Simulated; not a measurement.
Levels about the gap of amorphous silicon (Si72) (72 atoms in a cell of 1437 Å³, 2.34 g/cm³; zone centre alone, so wide bands show as single levels with stretches between that a denser mesh fills), at the geometry that PBE relaxed, where it gives 1.2 GPa on a denser mesh. The participation number counts the atoms over which a state spreads; weights are charges in smoothed Voronoi cells. The levels come from a single point, so bond lengths are those of that geometry. Method of the levels: PBE, scalar-relativistic without spin-orbit coupling. Sampling: the zone centre alone; Fermi-Dirac width 0.05 eV; no spin polarisation. So small a spacing is near the smearing width and the bands' dispersion over the mesh, so it is a value of this cell and mesh.

Preparation: random packing, a CHGNet melt and quench, and a DFT relaxation. The hot cell started wider than the set density and was brought back towards it in steps. It is the lowest in DFT energy of 2 quenches. It is a model cell: composition and starting density were chosen by hand, and all elements were melted together. No dispersion term was used. A short ab initio anneal came between quench and relaxation. Its density started from a set value of 2.34 and ended at 2.34 g/cm³. The simulated quench (nominally 58 K/ps over its main leg) is rapid and tends to freeze in more defects than a deposited or slowly cooled glass has. Values belong to this one cell and scatter from quench to quench. The volume was held where the preparation left it, at a PBE pressure of 1.2 GPa. Stress components on the final sampling reach 2.0 GPa. On a 2×2×2 Γ-centred mesh force components of up to 0.18 eV/Å stay, since the relaxation ran on one k-point at (1/4, 1/4, 1/4).

```csv
"E - E(highest filled), eV",filling,participation number,largest on,weight Si
-0.69,filled,40.9,"Si, 4 neighbours",1.00
-0.58,filled,46.1,"Si, 4 neighbours",1.00
-0.56,filled,45.7,"Si, 4 neighbours",1.00
-0.50,filled,36.8,"Si, 4 neighbours",1.00
-0.36,filled,39.7,"Si, 4 neighbours",1.00
-0.27,filled,30.1,"Si, 4 neighbours",1.00
0.00,filled,28.0,"Si, 4 neighbours",1.00
0.16,empty,49.4,"Si, 5 neighbours",1.00
0.32,empty,40.8,"Si, 5 neighbours",1.00
0.37,empty,35.6,"Si, 5 neighbours",1.00
0.49,empty,38.2,"Si, 4 neighbours",1.00
0.50,empty,50.6,"Si, 4 neighbours",1.00
0.64,empty,42.5,"Si, 4 neighbours",1.00
0.67,empty,58.4,"Si, 4 neighbours",1.00
```

Most localised among these is the filled level at +0.00 eV, on a Si atom, which has 4 neighbours (Si 2.36 Å, Si 2.37 Å, Si 2.42 Å, Si 2.53 Å).
